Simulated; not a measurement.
An input (r2SCAN+rVV10 (PAW; 500 eV plane waves; no spin-orbit coupling)):

Input:
```yaml
crystal:
  lattice:
    - [2.732536061, 0, 0]
    - [-1.3662680305, 2.3664456456, 0]
    - [0, 0, 13.0614881033]
  atoms:
    - { symbol: Mo, position: [0.3333333333, 0.6666666667, 0.25] }
    - { symbol: Mo, position: [0.6666666667, 0.3333333333, 0.75] }
    - { symbol: Ru, position: [0.3333333333, 0.6666666667, 0.5818997452] }
    - { symbol: Ru, position: [0.6666666667, 0.3333333333, 0.0818997452] }
    - { symbol: Ru, position: [0.6666666667, 0.3333333333, 0.4181002548] }
    - { symbol: Ru, position: [0.3333333333, 0.6666666667, 0.9181002548] }
basis: { ecutwfc: 500, ecutrho_ratio: 4, xc_grid: 4, fft_grid_basis: typed }
kpoints: { mp_grid: { grid: [19, 19, 4] } }
hamiltonian:
  xc: r2scan
  dispersion: rvv10
  pseudopotentials: { kind: paw }
scf: { occupations: { method: fermi_dirac, width: 0.05 }, convergence: { dr2_threshold: 0.0000000006 } }
output: { forces: true, stress: true }
checkpoint: { write: state.ck, write_every: 1000 }
```

Problem. Which symmetry and how many k-points will the program report, and about how many plane waves at Γ?

Solution. Space group P63/mmc (ITA 194) with 24 operations, k-points 120 of 1444, and 2099 plane waves at Γ.

No symmetry-breaking start was tried, so stability is untested. All final runs are without spin polarisation. The cell is MoS2, after this change: S → Ru; the result is a hypothetical phase, not in the database extracts checked. MoRu2 changed shape or symmetry markedly on relaxing and may have left the parent's structure type.
